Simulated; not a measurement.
**Variants of one calculation on a (100) slab of Ti (cut from a parent of space group no. 194; 8 atoms in the cell)**

```
Ti
1.0
    2.94637     0.00000     0.00000
    0.00000     9.47995     0.00000
    0.00000     0.00000    14.23960
Ti
8
Direct
  0.75000   0.00000   0.41068
  0.75000   0.50000   0.41068
  0.25000   0.25000   0.47022
  0.25000   0.75000   0.35113
  0.25000   0.00000   0.58931
  0.25000   0.50000   0.58931
  0.75000   0.25000   0.64887
  0.75000   0.75000   0.52977
```

Base run A: PBE, PAW files, self-consistent single point.

Its settings: kpoints.mp_grid.grid = 7 3 1; hamiltonian.xc = pbe; hamiltonian.pseudopotentials = {kind: paw} (the program's default PAW files); scf.occupations.method = methfessel_paxton; scf.occupations.width = 0.05 eV.

The starting cell was generated: these elements placed on a structure prototype, without a prior relaxation; here titanium has a double-hcp (ABAC) stacking, not the hcp stacking of its stable phase. The slab is cut from that crystal, and its faces are unrelaxed. Its lattice was rescaled in the plane by a random factor within 2.5 % of one. Spin polarisation is off.

ΔF is the free energy per atom less that of run A. 

These are the values that this program gave, and no reference: magnetic slabs can end in a higher state.

Run A gave: largest force (eV/Å) 0.947; k-points 8.

Runs:
- B: scf.occupations.width: 0.05 eV → 0.3 eV
- C: kpoints.mp_grid.grid: 7 3 1 → 8 3 1
- D: crystal.symmetry.detect: default → false
- E: parallel starting moments (0.25 0.25 0.25 0.25 0.25 0.25 0.25 0.25 μB); magnetization.spin_polarized: default → true
- F: scf.convergence.dr2_threshold: default (1e-07 eV) → 1e-10 eV
- G: vacuum of 18 angstrom (first run: 10 Å); efield.axis: default → 3; efield.dipole_correction: default → true
- H: scf.occupations.width: 0.05 eV → 0.03 eV
- I: scf.mixing.preconditioner: default (the program chose LDOS) → kerker; scf.mixing.q_tf: default → 0.5
- J: scf.mixing.algorithm: default (the program chose MSR1) → broyden

Problem. What does run E change against A?

Solution. The free energy drops by 8.6 meV/atom, the largest force goes from 0.947 to 0.802 eV/Å and a net moment of 0.39 μB/atom forms. The 7 3 1 mesh is not converged, so this moment may not survive on a denser mesh.

Problem. What does run C change against A?

Solution. The free energy goes down by 4.6 meV/atom and the largest force goes from 0.947 to 0.826 eV/Å.

| run | ΔF (meV/atom) | largest force (eV/Å) | k-points |
|---|---|---|---|
| A | 0.00 | 0.947 | 8 |
| B | -1.41 | 0.906 | 8 |
| C | -4.6 | 0.826 | 10 |
| D | 0.00 | 0.948 | 11 |
| E | -8.6 | 0.802 | 8 |
| F | 0.00 | 0.948 | 8 |
| G | 0.08 | 0.949 | 8 |
| H | 0.06 | 0.947 | 8 |
| I | 0.00 | 0.948 | 8 |
| J | 0.00 | 0.948 | 8 |

Keys are those of the program.
